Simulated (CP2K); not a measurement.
Several settings converged on NiSi₂ (I4mm, 3 atoms in the cell)

```
NiSi2
1.0
    3.81397     0.00000     0.00000
    1.90699     3.30300     0.00000
    1.90699     1.10100     3.11409
Si Ni
2 1
Direct
  0.25000   0.25000   0.25000
  0.75000   0.75000   0.75000
  0.00927   0.00927   0.99073
```

Base method: CP2K with PBE, GPW, DZVP-MOLOPT-SR-GTH basis, GTH-PBE potentials (GTH_POTENTIALS).

Base settings: CUTOFF = 600 Ry; REL_CUTOFF = 50 Ry; SMEAR/METHOD = FERMI_DIRAC; ELECTRONIC_TEMPERATURE = 1160.45 K; KPOINTS/SCHEME = MONKHORST-PACK 4 4 4; GAMMA_CENTERED = T; XC_FUNCTIONAL = PBE; Si/BASIS_SET = DZVP-MOLOPT-SR-GTH-q4; Si/POTENTIAL = GTH-PBE-q4; Ni/BASIS_SET = DZVP-MOLOPT-SR-GTH-q18.

Core times come from one kind of shared machine, to one figure; runs under 30 s give none.

**The cutoff of the density grid**

The second cell is the first with its lattice scaled by 0.98.

The mesh stays at the base's, so the ladder's end is converged at best in this setting alone.

Only quantities that move along the ladder and can be compared are tabulated.

```tsv
CUTOFF	free energy less the last step's (meV/atom)	energy of the compressed cell less the first (meV/atom)	pressure (GPa)	largest difference of a force vector from the last step's (eV/Å)	core time / last (rough)
420 Ry	-1.63	51.31	5.70	0.068	0.5
540 Ry	-0.42	51.03	5.62	0.001	0.7
600 Ry	0.12	50.81	5.57	0.006	0.9
1440 Ry	0.00	50.81	5.57	0.000	1
```

Coarsest CUTOFF that holds the pressure within 0.1 GPa of the last step, with all finer ones: 540 Ry; the step before is off by 0.14 GPa.

Coarsest CUTOFF that holds the free energy within 1 meV/atom of the last step, with all finer ones: 540 Ry; the step before is off by 1.6 meV/atom.

Coarsest CUTOFF that holds the forces within 0.02 eV/Å of the last step, with all finer ones: 540 Ry; the step before is off by 0.068 eV/Å.

The energy difference between the two cells stays within 1 meV/atom of the last step's from 420 Ry on, the total only from 540 Ry on: much of the error is common to both cells and cancels.

**The setting basis**

Level: DFT PBE, GPW, GTH-PBE potentials, taken from GTH_POTENTIALS for the two MOLOPT-SR sets and from POTENTIAL_UZH for the three MOLOPT-PBE sets.

Moved along: Si/BASIS_SET, Ni/BASIS_SET, and with them the potential file, so steps between the two families of sets aren't purely an effect of the basis.

The second cell is the first with its lattice scaled by 0.98.

The mesh stays at the base's, so the ladder's end is converged at best in this setting alone.

The sets are ordered by size and need not be nested.

Only quantities that move along the ladder and can be compared are tabulated.

| basis (functions) | energy of the compressed cell less the first (meV/atom) | pressure (GPa) | largest difference of a force vector from the last step's (eV/Å) | core time / last (rough) |
|---|---|---|---|---|
| SZV-MOLOPT-SR-GTH-q18; SZV-MOLOPT-SR-GTH-q4 (18) | 182.42 | 30.67 | 0.006 | – |
| DZVP-MOLOPT-PBE-GTH-q18; DZVP-MOLOPT-PBE-GTH-q4 (52) | 46.45 | 4.67 | 0.015 | 0.3 |
| DZVP-MOLOPT-SR-GTH-q18; DZVP-MOLOPT-SR-GTH-q4 (52) | 50.81 | 5.57 | 0.016 | 0.3 |
| TZVP-MOLOPT-PBE-GTH-q18; TZVP-MOLOPT-PBE-GTH-q4 (69) | 48.35 | 5.11 | 0.009 | 0.4 |
| TZV2P-MOLOPT-PBE-GTH-q18; TZV2P-MOLOPT-PBE-GTH-q4 (100) | 43.80 | 4.23 | 0.000 | 1 |

Coarsest basis (functions) that holds the forces within 0.01 eV/Å: not settled: the last two steps still differ by 0.009 eV/Å, over half the tolerance, so the ladder does not show it.

Coarsest basis (functions) that holds the energy of the compressed cell less the first within 2 meV/atom: not settled: the last two steps still differ by 4.6 meV/atom, over half the tolerance, so the ladder does not show it.

Coarsest basis (functions) that holds the pressure within 1 GPa: not settled: the last two steps still differ by 0.88 GPa, over half the tolerance, so the ladder does not show it.

**The setting rel cutoff**

The second cell is the first with its lattice scaled by 0.98.

The mesh stays at the base's, so the ladder's end is converged at best in this setting alone.

Only quantities that move along the ladder and can be compared are tabulated.

| REL_CUTOFF | free energy less the last step's (meV/atom) | energy of the compressed cell less the first (meV/atom) | largest difference of a force vector from the last step's (eV/Å) |
|---|---|---|---|
| 20 Ry | 1.60 | 50.26 | 0.020 |
| 30 Ry | 0.49 | 50.62 | 0.000 |
| 50 Ry | 0.00 | 50.81 | 0.000 |
| 80 Ry | 0.00 | 50.81 | 0.000 |
| 100 Ry | 0.00 | 50.81 | 0.000 |

Coarsest REL_CUTOFF that holds the free energy within 1 meV/atom of the last step, with all finer ones: 30 Ry; the step before is off by 1.6 meV/atom.

Coarsest REL_CUTOFF that holds the energy of the compressed cell less the first within 0.5 meV/atom of the last step, with all finer ones: 30 Ry; the step before is off by 0.56 meV/atom.

Coarsest REL_CUTOFF that holds the forces within 0.01 eV/Å of the last step, with all finer ones: 30 Ry; the step before is off by 0.020 eV/Å.

The energy difference between the two cells stays within 1 meV/atom of the last step's from 20 Ry on, the total only from 30 Ry on: much of the error is common to both cells and cancels.

On the base run: the starting cell has typed, rounded lattice constants, without a prior relaxation at this level. Its lattice was rescaled by up to half a per cent. One atom was moved a little off its site on purpose. Spin polarisation is off. Values carry the incompleteness of an atom-centred basis. In the base run, with a pressure of about 6 GPa the cell is away from its equilibrium volume at this level. Without a gap this mesh is coarse (it stands for a supercell whose shortest vector is 15 Å).

Left out of this page: 4 runs of the series unsound by tests on forces, stress, charge or solver warnings.
